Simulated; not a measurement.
A 97-atom cell of Zn on the Al site + 1 H in wurtzite AlN, charge 0, off equilibrium (a step of a relaxation). The numbers are results of PBE, PAW (plane waves to 420 eV), not measurements. 2×2×2 shifted k-points, no spin polarisation. The relaxation began from host sites, with small random moves. Other starts of this defect can end lower.

```
97
Lattice="9.391 0.000 0.000 0.000 10.844 0.000 0.000 0.000 10.036" Properties=species:S:1:pos:R:3 pbc="T T T"
Zn     0.045     1.388     5.127
Al    -0.015     3.656     2.536
Al     1.550     0.907     2.437
Al     1.561     4.493     5.059
N      0.027     1.777     1.945
N     -0.016     3.882     4.261
N      1.577     0.847     4.393
N      1.569     4.510     1.901
Al    -0.003     1.812    10.030
Al     0.036     3.643     7.476
Al     1.536     0.866     7.477
Al     1.569     4.510    10.020
N     -0.049     1.842     6.924
N     -0.002     3.621     9.422
N      1.565     0.897     9.421
N      1.510     4.521     6.896
Al     0.006     7.226     5.011
Al     0.002     9.043     2.501
Al     1.560     6.319     2.490
Al     1.543     9.905     4.961
N      0.001     7.226     1.892
N      0.034     9.081     4.431
N      1.568     6.332     4.415
N      1.568     9.935     1.894
Al    -0.005     7.225    10.029
Al     0.006     9.043     7.515
Al     1.572     6.320     7.515
Al     1.556     9.938    10.022
N     -0.002     7.220     6.919
N     -0.002     9.033     9.420
N      1.568     6.322     9.435
N      1.576     9.922     6.863
Al     3.142     1.757     4.974
Al     3.127     3.610     2.489
Al     4.699     0.911     2.490
Al     4.689     4.523     5.008
N      3.122     1.809     1.902
N      3.146     3.557     4.406
N      4.700     0.905     4.402
N      4.692     4.526     1.898
Al     3.132     1.805    10.014
Al     3.123     3.617     7.509
Al     4.699     0.905     7.521
Al     4.695     4.517    10.031
N      3.187     1.792     6.929
N      3.135     3.621     9.425
N      4.703     0.899     9.427
N      4.696     4.512     6.912
Al     3.130     7.233     4.996
Al     3.133     9.041     2.502
Al     4.702     6.327     2.489
Al     4.692     9.944     4.997
N      3.138     7.225     1.902
N      3.136     9.030     4.406
N      4.696     6.334     4.413
N      4.696     9.946     1.907
Al     3.137     7.224    10.021
Al     3.123     9.034     7.518
Al     4.694     6.323     7.505
Al     4.691     9.945    10.016
N      3.123     7.235     6.921
N      3.139     9.037     9.429
N      4.701     6.319     9.430
N      4.691     9.933     6.923
Al     6.298     1.853     4.992
Al     6.267     3.614     2.489
Al     7.853     0.957     2.494
Al     7.806     4.480     5.046
N      6.269     1.810     1.902
N      6.205     3.614     4.388
N      7.882     0.902     4.389
N      7.820     4.513     1.906
Al     6.269     1.808    10.022
Al     6.261     3.620     7.506
Al     7.867     0.887     7.473
Al     7.826     4.518    10.031
N      6.211     1.822     6.949
N      6.255     3.620     9.424
N      7.822     0.910     9.432
N      7.863     4.562     6.935
Al     6.267     7.223     5.006
Al     6.253     9.034     2.499
Al     7.826     6.326     2.504
Al     7.822     9.886     5.031
N      6.254     7.230     1.895
N      6.263     9.030     4.415
N      7.821     6.333     4.412
N      7.824     9.933     1.895
Al     6.255     7.223    10.019
Al     6.268     9.032     7.512
Al     7.827     6.320     7.506
Al     7.834     9.937    10.025
N      6.269     7.231     6.922
N      6.267     9.040     9.433
N      7.818     6.323     9.432
N      7.799     9.936     6.973
H     -0.027     2.882     4.612
```

Problem. Which atoms (counted from 1) feel the largest forces, and how much energy is released by the end of this relaxation?

Solution. 
```csv
atom,Fx,Fy,Fz,size (eV/Å)
Al2,0.46,-0.64,-3.99,4.07
N71,-3.78,-0.93,-0.72,3.96
N7,3.12,-0.49,-1.61,3.54
N6,0.08,-1.15,3.21,3.41
N13,1.06,0.29,2.04,2.32
Al4,1.50,1.20,-1.29,2.31
```
Relaxation lowers the energy by 2.28 eV.
